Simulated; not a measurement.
Cl on the 1x1 (01-12) surface of corundum (cut with top plane 2 O), one in a 1x1 cell, started at the site 'hollow Al'

Host crystal: corundum, with a band gap (PBE, scalar-relativistic without spin-orbit coupling).

The numbers are results of PBE (plane waves to 420 eV, PAW), not measurements.

Slab: 31 atoms, 9.1 Å thick at the start under the adsorbate (thin: gaps and levels are the slab's own); k 4x4x1, smearing 0.01 eV, dipole-corrected; 14 atoms held, the rest relaxed; no symmetry held; spin-polarised, ending with about 1.0 μB a cell; orders that need a larger cell were not tried, no spin-orbit, no U, no dispersion correction. At the end it is bonded to Al. In PBE it is, or lies within 0.03 eV of, the lowest of the starts that converged.

| Property | Result |
|---|---|
| adsorption energy against ½ Cl2(g) | 0.061 eV |
| gap of the slab on its k-mesh | 0.17 eV |
| highest filled level below the top vacuum level | 7.46 eV |
| change of the step from the bottom to the top vacuum level, against the clean slab | 1.16 eV |
| energy released by relaxation | 3.15 eV |
| height of the binding atom over the mean of the host atoms within 0.3 Å of the top one | 1.813 Å |
| magnetic moment of the cell | 1.00 μB |
| nearest host atoms of the binding atom | Al at 2.30 Å, O at 2.73 Å, O at 3.00 Å |
| largest move of a host atom | 0.26 Å |
| caution | the clean host was not checked against rearrangement in a larger or rattled cell |
| note | in the relaxation the adsorbate left its starting site by 2.5 Å |
| cost | roughly 23 core-minutes |

A negative adsorption energy means that the adsorbate is more stable on the surface than in its reference.
